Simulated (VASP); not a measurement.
# W: energy against volume

W (bcc, Im-3m, 15.514 Å³/atom and stress up to 0.28 GPa in the relaxed cell, cube axes along x, y and z) under an equal strain ε along all three axes. LDA in VASP (plane waves, PAW), 480 eV, 20×20×20 Γ-centred mesh, Methfessel-Paxton smearing 0.10 eV.

Here V stands for volume and E for E less E0.

```
volume (Å³/atom)  E less E0 (meV/atom)  pressure (GPa)
----------------  --------------------  --------------
14.601                           61.60           22.84
14.826                           33.88           16.50
15.053                           14.62           10.53
15.282                            3.46            4.94
15.514                            0.00           -0.28
15.747                            3.86           -5.14
15.984                           14.67           -9.67
16.222                           32.09          -13.90
16.463                           55.84          -17.86
16.952                               ?               ?
```

Fit E of the 9 rows that show it with the third-order Birch-Murnaghan form, a cubic in V^(-2/3). With u = V^(-2/3) - 0.161, the rows have u = 0.006396, 0.004698, 0.003028, 0.001385, -0.000238, -0.001827, -0.003405, -0.004950, -0.006477. Least squares gives E = 0.048 + 512.1·u + 1416979·u² + 1224686·u³. Residuals (row less fit): -0.011, 0.025, -0.005, -0.019, -0.006, 0.025, -0.014, 0.006, -0.003; standard error 0.020 (degrees of freedom: 5). Its minimum lies at u = -0.000181, so V0 = (0.160819)^(-3/2) = 15.51. There d²E/du² = 2833000 and d³E/du³ = 7348000, so B0 = (4/9) × 15.51^(-7/3) × 2833000 × 0.160218 = 336 GPa (the last factor turns the table's units into GPa).

Q: Estimate the missing E (V = 16.952); what did the run itself give?

A: u = -0.009463, so E = 0.048 + 512.1 × (-0.009463) + 1416979 × (-0.009463)² + 1224686 × (-0.009463)³ = 121.052 meV/atom. The calculation gives 121.22 meV/atom, 0.168 meV/atom above the prediction (0.1 % of the range of E in the table). The row lies outside the fitted rows, so this is an extrapolation. From the scatter of the fitted rows alone, a prediction at this place has a standard error of 0.081 meV/atom, so the miss is 2.1 times that.

In a metal these values are sensitive to mesh and smearing; energies are taken to zero smearing, stresses follow the free energy. Spin-orbit coupling is left out, which can shift these values for the heavy elements here. Other structures, which can take over under pressure, weren't tried. The same form fitted to the pressure column gives B0' = 4.2. Rows are the converged runs of the series near zero and its far end; series whose fitted rows scatter by over a few per cent of the range, as at a crossing or softening among them, aren't shown in this form.
